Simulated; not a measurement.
Cell and atoms of molten C$_{100}$: The frame is taken from the liquid, at a set temperature of 4500 K (mean kinetic temperature of the stretch 4782 K), run with the CHGNet potential and a short-range wall. The volume is set by the preparation, not predicted. It is a model cell: composition and starting density were chosen by hand, and all elements were melted together. Levels lie close to the Fermi energy in this frame, and no moments were tried. The stretch lasted under a few ps.

```yaml
crystal:
  lattice:
    - [9.43928, 0.00000, 0.00000]
    - [0.00000, 9.43928, 0.00000]
    - [0.00000, 0.00000, 9.43928]
  atoms:
    - { symbol: C, position: [0.53487, 0.10875, 0.62311] }
    - { symbol: C, position: [0.91780, 0.14750, 0.89988] }
    - { symbol: C, position: [0.12847, 0.36596, 0.16773] }
    - { symbol: C, position: [0.10454, 0.43673, 0.30065] }
    - { symbol: C, position: [0.46543, 0.85240, 0.28943] }
    - { symbol: C, position: [0.88554, 0.57330, 0.40481] }
    - { symbol: C, position: [0.43233, 0.75288, 0.63533] }
    - { symbol: C, position: [0.20558, 0.81356, 0.78002] }
    - { symbol: C, position: [0.40970, 0.95116, 0.78605] }
    - { symbol: C, position: [0.77400, 0.83979, 0.93771] }
    - { symbol: C, position: [0.86929, 0.79649, 0.32611] }
    - { symbol: C, position: [0.77329, 0.82233, 0.20053] }
    - { symbol: C, position: [0.03948, 0.80196, 0.81842] }
    - { symbol: C, position: [0.14039, 0.29174, 0.60861] }
    - { symbol: C, position: [0.83318, 0.71995, 0.70255] }
    - { symbol: C, position: [0.33987, 0.14553, 0.47745] }
    - { symbol: C, position: [0.27080, 0.70019, 0.70084] }
    - { symbol: C, position: [0.26788, 0.59903, 0.47451] }
    - { symbol: C, position: [0.97770, 0.31591, 0.07043] }
    - { symbol: C, position: [0.17849, 0.58891, 0.34082] }
    - { symbol: C, position: [0.95007, 0.04372, 0.82376] }
    - { symbol: C, position: [0.34489, 0.36519, 0.93734] }
    - { symbol: C, position: [0.84169, 0.32696, 0.93005] }
    - { symbol: C, position: [0.93106, 0.67125, 0.31000] }
    - { symbol: C, position: [0.64050, 0.53927, 0.31774] }
    - { symbol: C, position: [0.34695, 0.89828, 0.20090] }
    - { symbol: C, position: [0.14802, 0.51515, 0.88254] }
    - { symbol: C, position: [0.54742, 0.41559, 0.36383] }
    - { symbol: C, position: [0.40544, 0.98474, 0.07673] }
    - { symbol: C, position: [0.17522, 0.23038, 0.06178] }
    - { symbol: C, position: [0.69593, 0.19057, 0.67859] }
    - { symbol: C, position: [0.59189, 0.30450, 0.88819] }
    - { symbol: C, position: [0.93522, 0.69025, 0.82892] }
    - { symbol: C, position: [0.58312, 0.17924, 0.01971] }
    - { symbol: C, position: [0.72188, 0.95087, 0.19232] }
    - { symbol: C, position: [0.35087, 0.63840, 0.19697] }
    - { symbol: C, position: [0.82608, 0.69029, 0.92274] }
    - { symbol: C, position: [0.71320, 0.13560, 0.05463] }
    - { symbol: C, position: [0.47169, 0.40086, 0.89677] }
    - { symbol: C, position: [0.06188, 0.54795, 0.59752] }
    - { symbol: C, position: [0.80658, 0.13970, 0.45858] }
    - { symbol: C, position: [0.18818, 0.94673, 0.24090] }
    - { symbol: C, position: [0.60949, 0.28547, 0.43006] }
    - { symbol: C, position: [0.86362, 0.43773, 0.39167] }
    - { symbol: C, position: [0.63815, 0.88727, 0.75579] }
    - { symbol: C, position: [0.74418, 0.50239, 0.73359] }
    - { symbol: C, position: [0.05632, 0.46133, 0.04094] }
    - { symbol: C, position: [0.46966, 0.11998, 0.43907] }
    - { symbol: C, position: [0.23719, 0.39495, 0.86796] }
    - { symbol: C, position: [0.59706, 0.60642, 0.20067] }
    - { symbol: C, position: [0.35533, 0.59012, 0.81724] }
    - { symbol: C, position: [0.91626, 0.89856, 0.83839] }
    - { symbol: C, position: [0.02976, 0.38834, 0.39156] }
    - { symbol: C, position: [0.06130, 0.73036, 0.32703] }
    - { symbol: C, position: [0.47048, 0.97737, 0.39736] }
    - { symbol: C, position: [0.51494, 0.86925, 0.67398] }
    - { symbol: C, position: [0.80821, 0.86412, 0.46120] }
    - { symbol: C, position: [0.63041, 0.31704, 0.59881] }
    - { symbol: C, position: [0.39245, 0.69351, 0.96671] }
    - { symbol: C, position: [0.14057, 0.70076, 0.08385] }
    - { symbol: C, position: [0.07964, 0.39198, 0.52606] }
    - { symbol: C, position: [0.20382, 0.28945, 0.74420] }
    - { symbol: C, position: [0.04483, 0.59534, 0.10010] }
    - { symbol: C, position: [0.32627, 0.22506, 0.71531] }
    - { symbol: C, position: [0.55246, 0.73682, 0.98521] }
    - { symbol: C, position: [0.74036, 0.07938, 0.18304] }
    - { symbol: C, position: [0.05792, 0.21482, 0.95037] }
    - { symbol: C, position: [0.28634, 0.69761, 0.10866] }
    - { symbol: C, position: [0.59211, 0.46152, 0.66827] }
    - { symbol: C, position: [0.30793, 0.96630, 0.98756] }
    - { symbol: C, position: [0.92102, 0.61995, 0.55531] }
    - { symbol: C, position: [0.42880, 0.71821, 0.32233] }
    - { symbol: C, position: [0.04954, 0.14236, 0.57910] }
    - { symbol: C, position: [0.64154, 0.63227, 0.05819] }
    - { symbol: C, position: [0.74876, 0.99110, 0.46768] }
    - { symbol: C, position: [0.65038, 0.88344, 0.92093] }
    - { symbol: C, position: [0.41995, 0.44094, 0.27892] }
    - { symbol: C, position: [0.15563, 0.00447, 0.35687] }
    - { symbol: C, position: [0.48262, 0.50196, 0.77637] }
    - { symbol: C, position: [0.85364, 0.39838, 0.67333] }
    - { symbol: C, position: [0.95538, 0.14514, 0.68826] }
    - { symbol: C, position: [0.84107, 0.76455, 0.54283] }
    - { symbol: C, position: [0.75254, 0.32754, 0.34470] }
    - { symbol: C, position: [0.39102, 0.71097, 0.48144] }
    - { symbol: C, position: [0.58892, 0.97448, 0.52009] }
    - { symbol: C, position: [0.70100, 0.22464, 0.81812] }
    - { symbol: C, position: [0.28077, 0.90668, 0.85408] }
    - { symbol: C, position: [0.45398, 0.15018, 0.06561] }
    - { symbol: C, position: [0.05891, 0.56817, 0.77282] }
    - { symbol: C, position: [0.40965, 0.10505, 0.71201] }
    - { symbol: C, position: [0.78800, 0.18354, 0.93473] }
    - { symbol: C, position: [0.79560, 0.21552, 0.60434] }
    - { symbol: C, position: [0.19399, 0.59784, 0.59367] }
    - { symbol: C, position: [0.80620, 0.65881, 0.08042] }
    - { symbol: C, position: [0.82091, 0.43702, 0.85060] }
    - { symbol: C, position: [0.74177, 0.16785, 0.32436] }
    - { symbol: C, position: [0.31705, 0.23382, 0.03763] }
    - { symbol: C, position: [0.30162, 0.50106, 0.23694] }
    - { symbol: C, position: [0.11263, 0.81629, 0.22364] }
    - { symbol: C, position: [0.18800, 0.07676, 0.49758] }
```

Calculation: PBE-D3(BJ), scalar-relativistic without spin-orbit coupling (plane waves to 420 eV, PAW). Sampling: one k-point at (1/4, 1/4, 1/4); Fermi-Dirac width 0.1 eV; no spin polarisation. One k-point is coarse where levels lie close to the Fermi energy, as here: forces can move by some tenths of an eV/Å on a denser mesh.

Question: What static pressure (without the ions' kinetic part) does the frame have on this sampling and cutoff?

Answer: 9.61 GPa

Question: Which atoms bear the largest forces, and how large is the r.m.s. force component?

Answer: C68 (19.92 eV/Å along [-0.23, 0.52, -0.82]), C36 (17.99 eV/Å along [0.47, -0.35, 0.81]), C92 (17.64 eV/Å along [0.87, 0.06, -0.49]), C31 (17.03 eV/Å along [-0.91, -0.13, 0.39]), C82 (13.74 eV/Å along [0.28, -0.49, 0.83]), C49 (13.46 eV/Å along [-0.77, 0.28, -0.58]), C10 (13.13 eV/Å along [0.93, -0.29, -0.21]), C22 (13.03 eV/Å along [0.38, -0.49, 0.78]). The r.m.s. component is 4.15 eV/Å.
